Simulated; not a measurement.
End structure of the (113) surface of silicon, 1 pair of surface atoms bonded, Ge on the surface atoms and those under them, no caps (bottom of the slab: built like the top, H on every dangling bond, free):

```xyz
40
Lattice="7.7357 0.0000 0.0000 1.9339 6.4141 0.0000 0.0000 0.0000 31.5000" Properties=species:S:1:pos:R:3 pbc="T T T"
Si     0.7084     0.0634     9.6253
Si     3.1297     0.0309     9.6062
Si     3.7924     2.2833     9.9107
Si     7.8081     2.3265     9.9235
Si     1.9471     2.9994    11.1834
Si     5.7880     2.8435    11.0705
Si     5.7369     5.1949    11.5070
Si     1.9888     5.3059    11.5779
Si     3.8917     5.8171    12.8628
Si     7.7075     5.8428    12.7049
Si     5.7881     1.7475    13.1659
Si     1.9420     1.7552    13.2063
Si     3.8753     2.3332    14.4320
Si     7.7220     2.3278    14.4179
Si     7.7317     4.6743    14.7978
Si     3.8700     4.6494    14.8893
Si     5.8018     5.2479    16.0771
Si     1.9339     5.2479    16.0771
Si     7.7357     1.1662    16.4894
Si     3.8679     1.1662    16.4894
Si     5.7992     1.7484    17.7510
Si     1.9334     1.7667    17.6892
Si     1.9258     4.0807    18.1212
Si     5.8204     4.0830    18.1637
Si     7.7674     4.6570    19.4019
Si     3.8522     4.6903    19.3401
Si     1.8830     0.6026    19.7251
Si     5.7998     0.5540    19.8092
Ge     7.7188     1.1779    21.1208
Ge     3.8128     1.0428    21.0861
Ge     3.8623     3.5449    21.5026
Ge     7.9489     3.6281    21.6204
Ge     2.0617     3.7282    23.3282
Ge     5.8479     4.6437    22.4490
Ge     3.2611     0.3592    23.5375
Ge     0.9024    -0.3984    22.8295
H      2.0967     5.8710     8.3630
H      5.5656     5.8643     8.3141
H      3.7816     3.0052     8.5894
H      7.8172     3.0542     8.6061
```

Set-up: 40 atoms, 15.3 Å thick at the start with caps and adatoms; mesh 4x5x1; 0.025 eV smearing; dipole correction on; 4 atoms held, the rest relaxed; no symmetry held; no spin, no spin-orbit, no U. It is one candidate, not shown to be the stable structure of the face.

What highest filled level below the top vacuum level does PBE run with an electronic-structure code give?

4.61 eV

Give the gap of the slab on its k-mesh at the level PBE.

0.52 eV
